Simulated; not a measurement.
A periodic model of amorphous Si20O44 on fcc Rh (111): Atoms 1 to 48 are the crystal's; the lateral cell is the crystal's, and c was relaxed. No test for moments was run.

```yaml
crystal:
  lattice:
    - [8.12466, 0.00000, 0.00000]
    - [0.00000, 9.38155, 0.00000]
    - [0.00000, 0.00000, 21.77339]
  atoms:
    - { symbol: Rh, position: [0.99532, 0.16433, 0.01460] }
    - { symbol: Rh, position: [0.16320, 0.41609, 0.01427] }
    - { symbol: Rh, position: [0.00466, 0.66911, 0.01752] }
    - { symbol: Rh, position: [0.17146, 0.91306, 0.01298] }
    - { symbol: Rh, position: [0.34314, 0.16452, 0.01202] }
    - { symbol: Rh, position: [0.50248, 0.40801, 0.01140] }
    - { symbol: Rh, position: [0.34199, 0.65640, 0.01070] }
    - { symbol: Rh, position: [0.50310, 0.90902, 0.00130] }
    - { symbol: Rh, position: [0.67008, 0.16073, 0.01590] }
    - { symbol: Rh, position: [0.83655, 0.41166, 0.01653] }
    - { symbol: Rh, position: [0.66981, 0.66245, 0.01546] }
    - { symbol: Rh, position: [0.83348, 0.91488, 0.01657] }
    - { symbol: Rh, position: [0.17241, 0.07923, 0.11605] }
    - { symbol: Rh, position: [0.00418, 0.32893, 0.11618] }
    - { symbol: Rh, position: [0.17262, 0.58130, 0.11213] }
    - { symbol: Rh, position: [0.00585, 0.83100, 0.11657] }
    - { symbol: Rh, position: [0.50343, 0.07812, 0.11202] }
    - { symbol: Rh, position: [0.33733, 0.33231, 0.11350] }
    - { symbol: Rh, position: [0.50645, 0.57876, 0.11088] }
    - { symbol: Rh, position: [0.33989, 0.82962, 0.11141] }
    - { symbol: Rh, position: [0.83723, 0.07841, 0.11460] }
    - { symbol: Rh, position: [0.66972, 0.33021, 0.11353] }
    - { symbol: Rh, position: [0.83650, 0.58084, 0.11622] }
    - { symbol: Rh, position: [0.66853, 0.83150, 0.11521] }
    - { symbol: Rh, position: [0.00605, 0.00150, 0.21561] }
    - { symbol: Rh, position: [0.17478, 0.24861, 0.21319] }
    - { symbol: Rh, position: [0.00765, 0.49994, 0.21342] }
    - { symbol: Rh, position: [0.17590, 0.74996, 0.21332] }
    - { symbol: Rh, position: [0.34294, 0.99669, 0.21366] }
    - { symbol: Rh, position: [0.50558, 0.24773, 0.21482] }
    - { symbol: Rh, position: [0.33945, 0.49934, 0.21575] }
    - { symbol: Rh, position: [0.50660, 0.74816, 0.21567] }
    - { symbol: Rh, position: [0.67141, 0.99848, 0.21616] }
    - { symbol: Rh, position: [0.83748, 0.24957, 0.21518] }
    - { symbol: Rh, position: [0.67354, 0.49925, 0.21607] }
    - { symbol: Rh, position: [0.83811, 0.74969, 0.21597] }
    - { symbol: Rh, position: [0.00788, 0.16954, 0.31406] }
    - { symbol: Rh, position: [0.18043, 0.41827, 0.31516] }
    - { symbol: Rh, position: [0.01173, 0.66827, 0.31199] }
    - { symbol: Rh, position: [0.17249, 0.92012, 0.31849] }
    - { symbol: Rh, position: [0.34302, 0.16462, 0.31286] }
    - { symbol: Rh, position: [0.50755, 0.41543, 0.31358] }
    - { symbol: Rh, position: [0.33744, 0.66750, 0.31389] }
    - { symbol: Rh, position: [0.50603, 0.91678, 0.31761] }
    - { symbol: Rh, position: [0.67153, 0.16864, 0.31430] }
    - { symbol: Rh, position: [0.83899, 0.41899, 0.31534] }
    - { symbol: Rh, position: [0.67301, 0.66698, 0.31616] }
    - { symbol: Rh, position: [0.84494, 0.91892, 0.31524] }
    - { symbol: Si, position: [0.80189, 0.73713, 0.55309] }
    - { symbol: Si, position: [0.77591, 0.35140, 0.67753] }
    - { symbol: Si, position: [0.07871, 0.95521, 0.41956] }
    - { symbol: Si, position: [0.74804, 0.41114, 0.53321] }
    - { symbol: Si, position: [0.97074, 0.78658, 0.88043] }
    - { symbol: Si, position: [0.49230, 0.48766, 0.87614] }
    - { symbol: Si, position: [0.36318, 0.07656, 0.61009] }
    - { symbol: Si, position: [0.87076, 0.64854, 0.67472] }
    - { symbol: Si, position: [0.37058, 0.35278, 0.53814] }
    - { symbol: Si, position: [0.59097, 0.07985, 0.71025] }
    - { symbol: Si, position: [0.05029, 0.35157, 0.76578] }
    - { symbol: Si, position: [0.24242, 0.09948, 0.73736] }
    - { symbol: Si, position: [0.88061, 0.48144, 0.87233] }
    - { symbol: Si, position: [0.05230, 0.28421, 0.45775] }
    - { symbol: Si, position: [0.34624, 0.78410, 0.87591] }
    - { symbol: Si, position: [0.17315, 0.82753, 0.53993] }
    - { symbol: Si, position: [0.31700, 0.59058, 0.76361] }
    - { symbol: Si, position: [0.68747, 0.83964, 0.43496] }
    - { symbol: Si, position: [0.24007, 0.58488, 0.62700] }
    - { symbol: Si, position: [0.91570, 0.91528, 0.75868] }
    - { symbol: O, position: [0.30903, 0.43304, 0.60099] }
    - { symbol: O, position: [0.40634, 0.18878, 0.55641] }
    - { symbol: O, position: [0.18986, 0.23261, 0.78098] }
    - { symbol: O, position: [0.63054, 0.25142, 0.70575] }
    - { symbol: O, position: [0.14081, 0.50587, 0.76114] }
    - { symbol: O, position: [0.02701, 0.34445, 0.38640] }
    - { symbol: O, position: [0.45778, 0.35330, 0.92045] }
    - { symbol: O, position: [0.87608, 0.31550, 0.49182] }
    - { symbol: O, position: [0.75955, 0.00424, 0.73280] }
    - { symbol: O, position: [0.76128, 0.51626, 0.70169] }
    - { symbol: O, position: [0.04149, 0.58911, 0.64244] }
    - { symbol: O, position: [0.44038, 0.48426, 0.80285] }
    - { symbol: O, position: [0.95691, 0.29968, 0.70268] }
    - { symbol: O, position: [0.16614, 0.09187, 0.96038] }
    - { symbol: O, position: [0.25168, 0.95665, 0.57834] }
    - { symbol: O, position: [0.95915, 0.41867, 0.93581] }
    - { symbol: O, position: [0.55134, 0.40920, 0.51255] }
    - { symbol: O, position: [0.87594, 0.90983, 0.41855] }
    - { symbol: O, position: [0.25249, 0.14714, 0.66510] }
    - { symbol: O, position: [0.08262, 0.11214, 0.45482] }
    - { symbol: O, position: [0.81657, 0.57376, 0.52764] }
    - { symbol: O, position: [0.47840, 0.89194, 0.90582] }
    - { symbol: O, position: [0.26868, 0.68825, 0.56726] }
    - { symbol: O, position: [0.97725, 0.81980, 0.55308] }
    - { symbol: O, position: [0.54726, 0.94683, 0.40808] }
    - { symbol: O, position: [0.89096, 0.90006, 0.83287] }
    - { symbol: O, position: [0.21720, 0.35946, 0.48803] }
    - { symbol: O, position: [0.68812, 0.52686, 0.87706] }
    - { symbol: O, position: [0.53503, 0.02066, 0.64205] }
    - { symbol: O, position: [0.97822, 0.62653, 0.85292] }
    - { symbol: O, position: [0.67504, 0.82774, 0.51030] }
    - { symbol: O, position: [0.91495, 0.75687, 0.72941] }
    - { symbol: O, position: [0.32999, 0.74397, 0.80146] }
    - { symbol: O, position: [0.38116, 0.62278, 0.90710] }
    - { symbol: O, position: [0.68195, 0.67804, 0.40687] }
    - { symbol: O, position: [0.75004, 0.72873, 0.62519] }
    - { symbol: O, position: [0.15960, 0.83543, 0.89623] }
    - { symbol: O, position: [0.86220, 0.77494, 0.94390] }
    - { symbol: O, position: [0.18590, 0.84819, 0.46539] }
    - { symbol: O, position: [0.34724, 0.62363, 0.68981] }
    - { symbol: O, position: [0.91098, 0.36142, 0.81947] }
    - { symbol: O, position: [0.43176, 0.05182, 0.75602] }
    - { symbol: O, position: [0.76406, 0.34796, 0.60294] }
    - { symbol: O, position: [0.09788, 0.97977, 0.74426] }
```

Computed with PBE, scalar-relativistic without spin-orbit coupling (plane waves to 420 eV, PAW).

The film was packed at random, melted and quenched on the CHGNet potential while the crystal's atoms were held, annealed with the faces free, and all was then relaxed with DFT. O atoms were pushed apart under 1.9 Å during the dynamics, to hinder bonds among them. The hot cell started wider than the set density and was brought back towards it in steps. It is the lowest in DFT energy of 8 quenches. It is a model cell: composition and starting density were chosen by hand. No dispersion term was used.

Cut-offs for bonds: Rh-Rh 3.12 Å, Rh-Si 2.78 Å, Rh-O 2.50 Å, Si-Si 2.60 Å, Si-O 1.92 Å, O-O 1.58 Å. Two cations that share two anions don't count as bonded, nor two that share one unless they lie closer than Rh-Rh 3.04 Å, Rh-Si 2.71 Å, Si-Si 2.38 Å.

Q: Which bonds join crystal and film, and how many per nm² of interface (two interfaces a cell)?

A: Rh-O: 17 (11.2 per nm²), Rh-Si: 1 (0.7 per nm²).

Q: Give the coordination and bond lengths of the film's atoms.

A: 
Mean coordination of Si by anions: 3.95 (1 with 3, 19 with 4); 1 close contacts or bonds to cations besides
Mean coordination of O: 2.18 (38 with 2, 4 with 3, 2 with 4)
Mean Si-O bond: 1.639 Å (spread 0.020 Å, 79 counted)
Bond angle at Si: mean 109.5°, spread 4.5°
Bond angle at O: mean 125.6°, spread 26.1°

Q: How many Si atoms have 0, 1, 2, 3 and 4 or more oxygen neighbours?

A: 3: 1, 4: 19.
